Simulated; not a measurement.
A 64-atom cell of Sn on the Zn site in zinc-blende ZnS, charge +2, off equilibrium (a step of a relaxation). Method: PBE, PAW (plane waves to 420 eV). 2×2×2 shifted k-points, no spin polarisation. The relaxation began from host sites, with small random moves. Other starts of this defect can end lower.

```
64
Lattice="10.887 0.000 0.000 0.000 0.000 -10.887 0.000 10.887 0.000" Properties=species:S:1:pos:R:3 pbc="T T T"
Sn     0.042    -0.035    -0.024
Zn    -0.028     2.696    -2.768
Zn     2.711     2.781    -0.003
Zn     2.765     0.013    -2.762
S      1.364     4.091    -1.362
S      1.362     1.370    -4.084
S      4.083     1.354    -1.367
S      4.086     4.091    -4.085
Zn    -0.008     5.439    -0.001
Zn    -0.057     8.151    -2.736
Zn     2.760     8.168     0.046
Zn     2.728     5.447    -2.716
S      1.329     9.576    -1.349
S      1.370     6.803    -4.085
S      4.088     6.810    -1.356
S      4.087     9.521    -4.077
Zn    -0.005     0.001    -5.451
Zn     0.030     2.672    -8.181
Zn     2.721     2.718    -5.435
Zn     2.744     0.017    -8.219
S      1.355     4.089    -6.803
S      1.378     1.404    -9.488
S      4.086     1.358    -6.812
S      4.090     4.083    -9.521
Zn     0.005     5.436    -5.443
Zn     0.002     8.141    -8.220
Zn     2.726     8.173    -5.442
Zn     2.720     5.450    -8.171
S      1.354     9.521    -6.806
S      1.354     6.803    -9.532
S      4.082     6.812    -6.800
S      4.082     9.533    -9.532
Zn     5.448     0.005    -0.006
Zn     5.437     2.728    -2.722
Zn     8.179     2.671     0.030
Zn     8.167    -0.053    -2.694
S      6.810     4.080    -1.355
S      6.801     1.367    -4.089
S      9.512     1.389    -1.310
S      9.526     4.075    -4.078
Zn     5.450     5.450    -0.001
Zn     5.442     8.165    -2.713
Zn     8.129     8.191     0.040
Zn     8.160     5.436    -2.722
S      6.805     9.521    -1.368
S      6.812     6.806    -4.087
S      9.533     6.800    -1.364
S      9.528     9.518    -4.083
Zn     5.438    -0.002    -5.437
Zn     5.436     2.727    -8.165
Zn     8.169     2.727    -5.437
Zn     8.186     0.035    -8.121
S      6.813     4.079    -6.805
S      6.802     1.354    -9.521
S      9.534     1.358    -6.806
S      9.521     4.077    -9.522
Zn     5.447     5.446    -5.435
Zn     5.444     8.156    -8.166
Zn     8.173     8.165    -5.439
Zn     8.159     5.444    -8.159
S      6.809     9.533    -6.809
S      6.805     6.804    -9.517
S      9.528     6.811    -6.810
S      9.521     9.468    -9.513
```

Which atoms (counted from 1) feel the largest forces, and how much energy is released by the end of this relaxation?


```tsv
atom	Fx	Fy	Fz	size (eV/Å)
S13	1.57	-1.61	-1.47	2.68
Sn1	-1.08	1.07	1.42	2.08
Zn18	-0.70	0.89	0.65	1.30
Zn35	-0.63	0.85	0.46	1.15
Zn26	0.46	-0.37	0.86	1.04
Zn20	0.29	-0.49	0.82	1.00
```
Relaxation lowers the energy by 0.91 eV.
